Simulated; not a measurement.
Start of a relaxation of InS on GaSe (InS a predicted or substrate-bound sheet, here free; layers strained to one cell):

```
CELL_PARAMETERS angstrom
      3.77091     0.00000     0.00000
     -1.88546     3.26571     0.00000
      0.00000     0.00000    31.10000
ATOMIC_POSITIONS crystal
  Se 0.66667 0.33333 0.28939
  Ga 0.33333 0.66667 0.32701
  Ga 0.33333 0.66667 0.40611
  Se 0.66667 0.33333 0.44373
  S  0.33333 0.66667 0.54341
  In 0.66667 0.33333 0.58167
  In 0.66667 0.33333 0.67235
  S  0.33333 0.66667 0.71061
```

Calculation: PBE+D3(BJ) (plane waves to 420 eV, PAW). Spin–orbit coupling is left out. Its k-point mesh 9×9×1, Fermi–Dirac width 0.01 eV. A dipole correction is on.

Held fixed: the whole cell; free forces relaxed under 0.012 eV/Å.

**Question.** What does it relax into, and how much energy is released?

**Answer.** The energy falls by 0.034 eV, and the end has space group P3m1, which the start had and the run cannot lower; the largest move of an atom within the cell is 0.057 Å (S8).

```
CELL_PARAMETERS angstrom
      3.77091     0.00000     0.00000
     -1.88546     3.26571     0.00000
      0.00000     0.00000    31.10000
ATOMIC_POSITIONS crystal
  Se 0.66667 0.33333 0.28908
  Ga 0.33333 0.66667 0.32704
  Ga 0.33333 0.66667 0.40565
  Se 0.66667 0.33333 0.44350
  S  0.33333 0.66667 0.54212
  In 0.66667 0.33333 0.58233
  In 0.66667 0.33333 0.67211
  S  0.33333 0.66667 0.71243
```
